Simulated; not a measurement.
Consider interstitial H in rhombohedral GeTe, charge state +1. The step: a concerted move, in which Ge travels most; the atom moves 1.03 Å along (0.22, 0.11, -0.06) of the unit cell; at the end the H atom holds a host Ge site and a host atom stands off its site; the moving atom starts with neighbours H at 1.56 Å and ends with H at 1.56 Å. DFT values are from the program (plane-wave PAW, 420 eV unless said) in a cell of 54 host sites, spin-restricted, static, with no finite-size correction. The charge state is imposed; whether it is stable for some Fermi level was not computed. Sites that were not tried may lie lower. For the PBE band: the saddle point's order was not checked.

```tsv
Level	Forward barrier (eV)	Cost of the band or of the saddle's single point
CHGNet universal potential (has no charge state), its own band	0.07	-
PBE, one k-point at (0.125, 0.250, 0.250), band relaxed	0.34	about 60 core-minutes (a rough figure)
PBE, a 2×2×2 k-point mesh shifted by half a step along c, same geometries	0.39	around 9 core-minutes (rough)
r2SCAN at 500 eV, one k-point at (0.125, 0.250, 0.250), same geometries	?	roughly 5 core-minutes
```

**Question.** What belongs in the gaps?

**Answer.** 
- r2SCAN at 500 eV, one k-point at (0.125, 0.250, 0.250), same geometries, Forward barrier (eV): 0.42

The program is a code for electronic structure.
